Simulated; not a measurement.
How far to go with the plane-wave cutoff: Ge (Imma, 2 atoms in the cell)

```
Ge
1.0
   -2.56677     2.56677     1.39322
    2.56677    -2.56677     1.39322
    2.56677     2.56677    -1.39322
Ge
2
Direct
  0.26794   0.76794   0.50000
  0.50000   0.50000   0.00000
```

Computed with PBE (plane waves, PAW).

Base settings: basis.ecutwfc = 420 eV; kpoints.mp_grid.grid = 9 9 9; hamiltonian.xc = pbe; hamiltonian.pseudopotentials = {kind: paw} (the program's default PAW files); scf.occupations.method = fermi_dirac; scf.occupations.width = 0.1 eV.

The second cell is the first with its lattice scaled by 0.98.

The mesh stays at the base's, so the ladder's end is converged at best in this setting alone.

The first pressure column holds the program's estimate of the finite-basis (Pulay) stress, which hides part of the cutoff error; the other is without it.

Only quantities that move along the ladder and can be compared are tabulated.

The count of work is k-points × plane waves × bands × iterations; it is no time. 

The starting cell comes from a database of computed structures (which also holds hypothetical and non-ambient phases and stackings), without a prior relaxation at this level. Its lattice was rescaled by up to half a per cent. One atom was moved a little off its site on purpose. In the base run, with a pressure of about 4 GPa the cell is away from its equilibrium volume at this level.

```csv
basis.ecutwfc,free energy less the last step's (meV/atom),energy of the compressed cell less the first (meV/atom),pressure (GPa),pressure without the Pulay estimate (GPa),largest difference of a force vector from the last step's (eV/Å),count of work / last
145 eV,55543.75,221.11,-2.05,-1589.27,0.972,0.062
170 eV,24264.46,-47.13,6.85,-809.19,0.181,0.079
190 eV,12184.39,11.34,4.25,-468.09,0.078,0.081
210 eV,5892.67,84.13,4.73,-262.44,0.047,0.11
230 eV,2781.20,24.51,0.89,-141.98,0.025,0.13
250 eV,1253.20,39.67,4.31,-71.74,0.012,0.14
295 eV,167.76,44.95,4.05,-9.82,0.004,0.16
335 eV,20.70,45.53,3.96,1.72,0.000,0.19
380 eV,2.44,44.82,3.87,3.72,0.000,0.23
420 eV,1.36,44.75,3.87,3.83,0.000,0.27
460 eV,0.79,44.75,3.87,3.83,0.000,0.31
505 eV,0.31,44.75,3.87,3.85,0.000,0.36
565 eV,0.13,44.75,3.87,3.86,0.000,0.42
630 eV,0.10,44.75,3.87,3.87,0.000,0.48
735 eV,0.09,44.75,3.87,3.87,0.000,0.62
840 eV,0.05,44.75,3.87,3.86,0.000,0.75
1010 eV,0.00,44.75,3.87,3.87,0.000,1.0
```

Coarsest basis.ecutwfc that holds the pressure within 0.05 GPa of the last step, with all finer ones: 380 eV, at 0.23 of the last step's count of work; the step before is off by 0.09 GPa.

Coarsest basis.ecutwfc that holds the free energy within 5 meV/atom of the last step, with all finer ones: 380 eV, at 0.23 of the last step's count of work; the step before is off by 21 meV/atom.

Coarsest basis.ecutwfc that holds the pressure without the Pulay estimate within 0.1 GPa of the last step, with all finer ones: 420 eV, at 0.27 of the last step's count of work; the step before is off by 0.15 GPa.

The energy difference between the two cells stays within 1 meV/atom of the last step's from 295 eV on, the total only from 460 eV on: much of the error is common to both cells and cancels.

At the lowest cutoff the pressure without the Pulay estimate lies 1590 GPa under the last step's, the usual sign of Pulay stress in an incomplete plane-wave basis.

Keys are those of the program.
